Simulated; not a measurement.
**Predicting one run from its neighbours: the energy of slabs against their depth, a (100) slab of TiC (cut from a parent of space group no. 225; 12 atoms in the cell)**

```xyz
12
Lattice="3.0526 0.0000 0.0000 -3.0526 3.0526 0.0000 0.0000 0.0000 24.7925" Properties=species:S:1:pos:R:3 pbc="T T T"
C      0.0000     0.0000     7.0000
C     -1.5263     1.5263     9.1585
C      0.0000     0.0000    11.3170
C     -1.5263     1.5263    13.4755
C      0.0000     0.0000    15.6340
C     -1.5263     1.5263    17.7925
Ti     0.0000     0.0000     9.1585
Ti    -1.5263     1.5263     7.0000
Ti     0.0000     0.0000    13.4755
Ti    -1.5263     1.5263    11.3170
Ti     0.0000     0.0000    17.7925
Ti    -1.5263     1.5263    15.6340
```
(The smallest cell of the table.)

Computed with PBE (plane waves, PAW).

Base settings: basis.ecutwfc = 420 eV; kpoints.mp_grid.grid = 12 12 1; hamiltonian.xc = pbe; hamiltonian.pseudopotentials = {kind: paw} (the program's default PAW files); scf.occupations.method = fermi_dirac; scf.occupations.width = 0.1 eV.

The starting cell has typed, rounded lattice constants, without a prior relaxation at this level. The slab is cut from that crystal, and its faces are unrelaxed. Its lattice was rescaled by up to half a per cent. Spin polarisation is off. Forces in the cell shown exceed 1 eV/Å.

Deep slabs follow E = 2Aγ + N·e, so a straight line through E against N gives the surface energy without a separate bulk run; a round N·e is taken off to keep the numbers short. The area A is 9.318 Å².

| atoms N | E − N·(-1376.065 eV) (eV) |
|---|---|
| 12 | 1.1676 |
| 16 | 0.8747 |
| 20 | 0.5836 |
| 24 | ? |
| 28 | 0.0048 |

Fit the line to the 4 rows given and predict the withheld one.

Means: x̄ = 19.000, ȳ = 0.65768. Σ(x − x̄)(y − ȳ) = -10.17 and Σ(x − x̄)² = 140.0, so b = -0.07265 and a = ȳ − b·x̄ = 2.0380; γ = a/2A = 1.752 J/m² (unrelaxed) and e = -1376.1377 eV per atom. The largest residual of the fitted rows is 0.0014. At x = 24 the line gives 0.2944 eV. The run gave 0.2939 eV, a miss of 0.0005 eV. The table is a window of a longer ladder. The rows were chosen because the form fits them, the withheld one included, so this shows the method and is no test of the form.

Left out of this page: 1 run of the series outside the window shown, repeating another row's setting, or not comparable.

Keys are those of the program.
